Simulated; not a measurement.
Troubleshooting the program: a failed run on TaRu (P4/mmm, 2 atoms in the cell). The aim is a self-consistent single point with DFT, revPBE, plane waves, default PAW files made with PBE.

Cell that was meant: a = 3.0530 Å, b = 3.0530 Å, c = 3.3890 Å, α = 90.00°, β = 90.00°, γ = 90.00°.

Part of the input:

Input:
```yaml
    - { symbol: Ru, position_ang: [0.000000, 0.000000, 0.000000] }
    - { symbol: Ta, position_ang: [1.526500, 1.526500, 1.694500] }
basis:
  ecutwfc: 105.0
kpoints:
  mp_grid: { grid: [11, 11, 10], shift: [0.5, 0.5, 0.5] }
hamiltonian:
```

Output (repeated stretches shortened):

```
SCF iter   1: F=—  HF=-15693.218337 eV  |F-HF|=—  |Δ(HF+E_count)|=         —  Δρ=6.53e-1  dr2=1.42e2  ethr=1.77e-3  ⟨swp⟩=3.5  Hψ=8135  notcnv=0
all-band conjugate gradients solve this SCF's bands
preconditioner: auto → none
SCF iter   2: F=—  HF=-15664.394651 eV  |F-HF|=—  |Δ(HF+E_count)|=    2.88e1  Δρ=4.94e-1  dr2=9.76e1  ethr=1.77e-3  ⟨swp⟩=2.2  Hψ=4856  notcnv=0  defer=6
   [... lines left out ...]
SCF iter   7: F=—  HF=-15623.882265 eV  |F-HF|=—  |Δ(HF+E_count)|=   1.67e-3  Δρ=8.23e-5  dr2=2.18e-6  ethr=3.76e-8  ⟨swp⟩=2.1  Hψ=3357  notcnv=0  defer=3
SCF iter   8: F=—  HF=-15623.882264 eV  |F-HF|=—  |Δ(HF+E_count)|=   1.14e-7  Δρ=4.44e-5  dr2=5.02e-7  ethr=7.53e-9  ⟨swp⟩=1.2  Hψ=2057  notcnv=0  defer=3
SCF iter   9: F=-15623.882264 eV  HF=-15623.882264 eV  |F-HF|=3.39e-9  |Δ(HF+E_count)|=   7.95e-8  Δρ=1.16e-5  dr2=3.04e-8  ethr=3.45e-10  ⟨swp⟩=2.7  Hψ=7185  notcnv=0
Error: refused after 9 iterations: one_centre_occupation = 2.07e0 (threshold 2.00e0); read on the Ru atom at site 0 (counted from 0), in its partial waves of l = 1. The loop had accepted its state. The figure is how many electrons the atom's PAW partial-wave expansion lays in one spin orbital inside its sphere. Of a state that the partial waves describe, at an atom whose sphere does not reach far into another's, it is at most what a level can hold: about one, and more with the corrected tetrahedra; the threshold leaves room over one. Most likely the run has filled a ghost state, a level that the dataset's projectors bind and the atom lacks (a dataset that is sound under one [...]
```

Question: Diagnose the run.

Answer: The fault is a basis or grid far too coarse for these potentials. The error of an incomplete plane-wave basis or grid does not cancel at such settings. To fix it, restore the cutoff that the potentials need and check convergence. The run ended without a result after 9 iterations.

The sound input it was made from differs as follows (other fixes are possible):
```diff
-  ecutwfc: 105.0
+  ecutwfc: 420.0
```

With that input, the run converged in 6 iterations: free energy E − TS (on the zero of these files) -15825.7102 eV; Fermi level (on the code's own zero) 21.53 eV; pressure 5.94 GPa (DFT, revPBE, plane waves, default PAW files made with PBE).

On the sound input: the starting cell comes from a database of published, mostly measured structures (it also holds non-ambient and calculated ones), without a prior relaxation at this level. Spin polarisation is off. With a pressure of about 6 GPa the cell is away from its equilibrium volume at this level. The program's pressure includes its estimate of the finite-basis (Pulay) stress.
